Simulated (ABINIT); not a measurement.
Input and output of a self-consistent single point for Se (P3_121, 3 atoms in the cell) (ABINIT).

Computed with PBEsol, norm-conserving pseudopotentials (PseudoDojo nc-sr-04 PBEsol standard) (plane waves; ABINIT).

```yaml
crystal:
  lattice:
    - [4.48815, 0.00000, 0.00000]
    - [-2.24408, 3.88685, 0.00000]
    - [0.00000, 0.00000, 4.96038]
  atoms:
    - { symbol: Se, position: [0.21789, 0.00000, 0.33333] }
    - { symbol: Se, position: [0.00000, 0.21789, 0.66667] }
    - { symbol: Se, position: [0.78211, 0.78211, 0.00000] }
```

Reference input (self-consistent single point, DFT, PBE, plane waves, norm-conserving pseudopotentials (PseudoDojo nc-sr-05 PBE standard)): pseudos = [Se.upf]; ecut = 43 Ha; ixc = 11; occopt = 3; tsmear = 0.02 eV; ngkpt = 5 5 4; nshiftk = 1; shiftk = 0 0 0; potentials = PseudoDojo nc-sr-05 PBE standard; nband = 31; kptopt = 1; nstep = 60. This run's input differs from it in these lines:

```diff
@@ -1,2 +1,2 @@
-# Se, PseudoDojo nc-sr-05 PBE standard
+# Se, PseudoDojo nc-sr-04 PBEsol standard
 pp_dirpath "./"
@@ -17,3 +17,3 @@
 ecut 43
-ixc 11
+ixc -116133
 occopt 3
```

Its files differ too (potentials: PseudoDojo nc-sr-05 PBE standard → PseudoDojo nc-sr-04 PBEsol standard).

Output, abridged:

```
--- !BeginCycle
solver: {iscf: 7, nstep: 60, nline: 4, wfoptalg: 0, }
tolerances: {tolvrs: 1.00E-10, }
...

     iter   Etot(hartree)      deltaE(h)  residm     vres2
 ETOT  1  -361.19618202813    -3.612E+02 2.173E+00 4.706E+01
 ETOT  2  -363.31916097170    -2.123E+00 4.883E-02 3.537E+01
 ETOT  3  -363.32268288380    -3.522E-03 1.648E-02 4.824E+00
 ETOT  4  -363.32316150741    -4.786E-04 2.159E-03 2.069E-01
 ETOT  5  -363.32318400127    -2.249E-05 1.567E-03 1.334E-02
   [... 2 lines left out ...]
 ETOT  8  -363.32318552354    -6.328E-10 4.341E-04 3.672E-07
 ETOT  9  -363.32318552356    -2.007E-11 1.979E-04 2.500E-08
 ETOT 10  -363.32318552356    -4.150E-12 1.985E-04 1.992E-10
 ETOT 11  -363.32318552356    -1.762E-12 1.382E-04 5.801E-12
 At SCF step   11       vres2   =  5.80E-12 < tolvrs=  1.00E-10 =>converged.

 Cartesian components of stress tensor (hartree/bohr^3)
  sigma(1 1)=  2.20272265E-05  sigma(3 2)=  0.00000000E+00
  sigma(2 2)=  2.20272275E-05  sigma(3 1)=  0.00000000E+00
  sigma(3 3)= -1.66596505E-05  sigma(2 1)= -9.59694599E-14

 ----iterations are completed or convergence reached----

 reduced coordinates (array xred) for    3 atoms
       0.217890000000     -0.000000000000      0.333333333333
       0.000000000000      0.217890000000      0.666666666667
       0.782110000000      0.782110000000      0.000000000000
 cartesian forces (eV/Angstrom) at end:
    1      0.29218299752684    -0.00000000307019    -0.00000000000000
    2     -0.14609149610652     0.25303789995729    -0.00000000000000
   [... lines left out ...]
 Fermi (or HOMO) energy (hartree) =   0.11021   Average Vxc (hartree)=  -0.34538
   [... lines left out ...]
total_energy        : -3.63323185523562E+02
total_energy_eV     : -9.88652666651965E+03
band_energy         : -5.28607957587995E+01
...

-Cartesian components of stress tensor (GPa)         [Pressure= -2.6866E-01 GPa]
- sigma(1 1)=  6.48063270E-01  sigma(3 2)=  0.00000000E+00
- sigma(2 2)=  6.48063299E-01  sigma(3 1)=  0.00000000E+00
- sigma(3 3)= -4.90143759E-01  sigma(2 1)= -2.82351852E-09

 Calculation completed.
```

The run converged in 11 iterations. Against the reference run the pressure goes from 2.09 to -0.27 GPa, the largest force goes from 0.433 to 0.292 eV/Å and the gap on the mesh goes from 1.399 to 1.340 eV.

The starting cell comes from a database of computed structures (which also holds hypothetical and non-ambient phases and stackings), without a prior relaxation at this level. Its lattice was rescaled by a random factor within 2.5 % of one.

Cost on one core of a shared machine: roughly 2 min.
